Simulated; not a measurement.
Consider a 20-atom cell of Mg(Ti,Ge)O3 started in the ilmenite structure, site fractions Ti 0.500, Ge 0.500, short-range order +0.33 in the first shell of the mixed sites (0 is random, a negative value favours unlike neighbours), space group P-1 at the end. Its start:

```yaml
crystal:
  lattice:
    - [2.52518, -4.37687, 0.00058]
    - [2.53055, 1.46144, 4.64960]
    - [-5.05593, -2.92174, 4.64643]
  atoms:
    - { symbol: Mg, position: [0.00017, 0.28841, 0.64290] }
    - { symbol: Mg, position: [0.50037, 0.78364, 0.14327] }
    - { symbol: Mg, position: [0.99963, 0.71636, 0.35673] }
    - { symbol: Mg, position: [0.49983, 0.21159, 0.85710] }
    - { symbol: Ti, position: [0.00122, 0.70780, 0.85428] }
    - { symbol: Ge, position: [0.49890, 0.19766, 0.34666] }
    - { symbol: Ge, position: [0.00110, 0.30234, 0.15334] }
    - { symbol: Ti, position: [0.49878, 0.79220, 0.64572] }
    - { symbol: O, position: [0.36436, 0.15051, 0.58241] }
    - { symbol: O, position: [0.86372, 0.64563, 0.09305] }
    - { symbol: O, position: [0.63628, 0.85437, 0.40695] }
    - { symbol: O, position: [0.13564, 0.34949, 0.91759] }
    - { symbol: O, position: [0.83139, 0.33990, 0.39001] }
    - { symbol: O, position: [0.33510, 0.84666, 0.89334] }
    - { symbol: O, position: [0.16490, 0.65334, 0.60665] }
    - { symbol: O, position: [0.66861, 0.16010, 0.10999] }
    - { symbol: O, position: [0.80605, 0.98259, 0.75653] }
    - { symbol: O, position: [0.30170, 0.47770, 0.25483] }
    - { symbol: O, position: [0.19830, 0.02230, 0.24517] }
    - { symbol: O, position: [0.69395, 0.51741, 0.74347] }
```

Levels used, each named beside its values: PBE (plane waves to 420 eV, PAW); PBE with spin-orbit coupling (plane waves to 420 eV, PAW); HSE06 (plane waves to 420 eV, PAW). Geometries and values that name no level are of the first. Values not marked SOC have no spin–orbit coupling; the runs are not spin-polarised; PBE gaps are too small against experiment. Its k-point mesh 5×4×3, Fermi–Dirac width 0.01 eV. HSE06 ran on meshes of its own (3×3×2); its edges and gaps are taken over the mesh and over extra points off it, mostly where PBE has its edges.

Task: Predict the alloy's volume, bond lengths and gap.

Result: 
- volume per atom = 10.31 Å³
- Mg–O bonds = 2.125 Å on average, from 2.047 to 2.224 (24)
- O–Ti bonds = 1.986 Å on average, from 1.863 to 2.111 (12)
- Ge–O bonds = 1.946 Å on average, from 1.867 to 2.025 (12)
- Mg–Ti bonds = 3.272 Å on average, from 2.955 to 3.382 (8)
- PBE gap over the mesh and listed points off it = 3.45 eV
- HSE06 gap (3×3×2 mesh) = 5.19 eV
- PBE+SOC gap over the mesh and listed points off it = 3.46 eV
